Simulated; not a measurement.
How far PBE-D3(BJ) and r2SCAN+rVV10 part for GaSe, uniaxial strain ε_zz = −5.63 %

The parent structure is GaSe in the beta-GaS type structure (space group P6_3/mmc, No. 194; a = 3.769 Å, c = 15.964 Å; layered, stacked along the Cartesian z axis). Axes: x lies along a and z along c of the hexagonal cell.

(Cell as relaxed with PBE-D3(BJ).)

Levels (PAW, earlier PAW set): PBE-D3(BJ) (420 eV, no spin-orbit coupling); r2SCAN+rVV10 (500 eV, no SOC).

Each level relaxes its own structure.

| base | PBE-D3(BJ) | r2SCAN+rVV10 |
|---|---|---|
| volume per atom | 24.55 Å³ | 24.57 Å³ |
| lattice parameter a | 3.769 Å | 3.753 Å |
| band gap | 0.87 eV | 1.47 eV |

Modification: the cell is compressed by 5.63 % along z with no lateral relaxation; the atoms relax in the strained cell.

| quantity | PBE-D3(BJ) | r2SCAN+rVV10 |
|---|---|---|
| shift of the gap caused by the change | -0.34 eV | [?] |
| stress (xx, yy, zz, yz, xz, xy; compression positive) | (0.95, 0.95, 3.46, 0.00, 0.00, 0.00) GPa | [?] |
| hole mass | 0.050 mₑ along z, 1.1 mₑ across (at Γ) | [?] |
| valence-band top at Γ (three highest levels, from the VBM) | 0.00, -1.56, -1.56 eV | [?] |

Problem. Predict the r2SCAN+rVV10 column.

Solution. 
- shift of the gap caused by the change, r2SCAN+rVV10: -0.45 eV
- stress (xx, yy, zz, yz, xz, xy; compression positive), r2SCAN+rVV10: (0.95, 0.95, 3.32, 0.00, 0.00, 0.00) GPa
- hole mass, r2SCAN+rVV10: 0.089 mₑ along z, 0.95 mₑ across (at Γ)
- valence-band top at Γ (three highest levels, from the VBM), r2SCAN+rVV10: 0.00, -1.65, -1.65 eV

PBE-D3(BJ)'s shift of the gap caused by the change lies 0.104 eV above r2SCAN+rVV10's. Neither level is exact; r2SCAN+rVV10 is the comparison here, not a measurement.

Effective masses come from finite differences of ±0.01 Å⁻¹. No phonon test of stability was made.
